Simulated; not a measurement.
The parent structure is TiC in the rock salt structure (space group Fm-3m, No. 225; a = 4.333 Å; relaxed with 0.1 eV smearing). Axes: x, y, z lie along the cube axes.

(Cell as relaxed with PBE.)

Levels (PAW): PBE (420 eV, without spin-orbit coupling); r2SCAN (500 eV, without spin-orbit coupling).

Each level relaxes its own structure.

| base | PBE | r2SCAN |
|---|---|---|
| volume per atom | 10.17 Å³ | 10.13 Å³ |
| lattice parameter a | 4.333 Å | 4.328 Å |
| band gap | zero | zero |

It is then changed as follows: strain tensor (xx, yy, zz, yz, xz, xy) = (+0.31, −1.45, −1.51, −1.98, −1.44, +0.38) %; the atoms relax in the strained cell.

```json
[
 {"quantity": "shortest interatomic distance", "PBE": "2.134 Å", "r2SCAN": "___"},
 {"quantity": "energy relative to the base (free energy F)", "PBE": "+23 meV/atom", "r2SCAN": "___"},
 {"quantity": "pressure (mean of the normal stresses, compression positive)", "PBE": "7.4 GPa", "r2SCAN": "___"},
 {"quantity": "band gap", "PBE": "zero", "r2SCAN": "___"}
]
```

Task: Given the PBE results, estimate those of r2SCAN.

Result: 
- shortest interatomic distance, r2SCAN: 2.132 Å
- energy relative to the base (free energy F), r2SCAN: +24 meV/atom
- pressure (mean of the normal stresses, compression positive), r2SCAN: 7.8 GPa
- band gap, r2SCAN: zero

PBE's shortest interatomic distance lies 0.0026 Å above r2SCAN's (0.1 %); PBE's energy relative to the base lies 1.7 meV/atom below r2SCAN's; PBE's pressure lies 0.32 GPa below r2SCAN's; the two agree on the band gap. Neither level is exact; r2SCAN is the comparison here, not a measurement.

Whether these cells are dynamically stable was not tested. All final runs are without spin polarisation.
